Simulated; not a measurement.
Starting structure for the (111) surface of bcc Li in its 1x1 cell, outermost plane spacing 0.99 Å in the ideal cut.

```yaml
crystal:
  lattice:
    - [4.86132, 0.00000, 0.00000]
    - [-2.43066, 4.21003, 0.00000]
    - [0.00000, 0.00000, 26.00000]
  atoms:
    - { symbol: Li, position: [0.33333, 0.66667, 0.30917] }
    - { symbol: Li, position: [0.66667, 0.33333, 0.34734] }
    - { symbol: Li, position: [0.00000, 0.00000, 0.38550] }
    - { symbol: Li, position: [0.33333, 0.66667, 0.42367] }
    - { symbol: Li, position: [0.66667, 0.33333, 0.46183] }
    - { symbol: Li, position: [0.00000, 0.00000, 0.50000] }
    - { symbol: Li, position: [0.33333, 0.66667, 0.53817] }
    - { symbol: Li, position: [0.66667, 0.33333, 0.57633] }
    - { symbol: Li, position: [0.00000, 0.00000, 0.61450] }
    - { symbol: Li, position: [0.33333, 0.66667, 0.65266] }
    - { symbol: Li, position: [0.66667, 0.33333, 0.69083] }
```

These are PBE (plane waves to 420 eV, PAW) values and carry that method's errors.

Model: 11-atom slab, 9.9 Å thick at the start (thin: gaps and levels are the slab's own), 9x9x1 mesh, Fermi-Dirac 0.1 eV, dipole correction, all atoms relaxed; symmetry of the start imposed; no spin, no spin-orbit, no U.

Task: Which atoms move most when this structure relaxes, how far, and what energy is gained?

Result: the energy falls by 0.050 eV. Moves over a fifth of the largest (Å, atoms counted from 1):

```
atom    Δx    Δy     Δz
----  ----  ----  -----
Li2   0.00  0.00   0.21
Li10  0.00  0.00  -0.21
Li5   0.00  0.00   0.10
Li7   0.00  0.00  -0.10
Li3   0.00  0.00  -0.08
Li9   0.00  0.00   0.08
Li4   0.00  0.00  -0.07
Li8   0.00  0.00   0.07
```

Path of the relaxation:

```json
[
 {"step": "1", "E − E_final (eV)": "0.050", "largest force component (eV/Å)": "0.170"},
 {"step": "2", "E − E_final (eV)": "0.003", "largest force component (eV/Å)": "0.036"},
 {"step": "3", "E − E_final (eV)": "0.000", "largest force component (eV/Å)": "0.011"}
]
```
